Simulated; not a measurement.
**Be2C: strain along the normal**

Be2C (antifluorite, Fm-3m, 6.675 Å³/atom at rest) under an equal strain ε in the (111) plane with the normal axis free, as in a coherent film. PBEsol in a plane-wave DFT program (PAW, default set), 420 eV, 13×13×13 Γ-centred mesh, Fermi-Dirac smearing 0.05 eV; ions are relaxed within the symmetry of each cell.

Here s stands for strain and y for normal strain.

| strain (%) | normal strain (%) |
|---|---|
| -1.25 | 0.34 |
| -0.83 | 0.23 |
| -0.42 | 0.12 |
| 0.00 | 0.00 |
| 0.42 | -0.11 |
| 0.83 | -0.22 |
| 1.25 | -0.32 |
| 2.50 | ? |

Question: Fit y against s with a straight line, and predict the withheld value at s = 2.50.

Answer: Means: s 0, y 0.006. About the means, the sum of products is -1.2951 and the sum of squares of s is 4.8556; the slope is their ratio. Least squares gives y = 0.006 - 0.2667·s. Residuals (row less fit): 0.001, 0.003, 0.002, -0.006, -0.004, -0.005, 0.007; standard error 0.005 (degrees of freedom: 5). The slope, -0.27, is the elastic response of the normal axis. At the withheld row, y = 0.006 - 0.2667 × 2.50 = -0.661%. The calculation gives -0.62%, 0.041% above the prediction (4.3 % of the range of y, the withheld row included). The row lies outside the fitted rows, so this is an extrapolation. The residuals are positive at both ends of the fitted rows and mostly negative between, a sign of slight curvature besides rounding.

One order more, fitted to all 13 runs of the series, follows each within 0.01, so the miss is the next term of a smooth law. Rows are the converged runs of the series near zero and its far end; series whose fitted rows scatter by over a few per cent of the range, as at a crossing or softening among them, aren't shown in this form. Most that stay on the fit to the last digits aren't either.
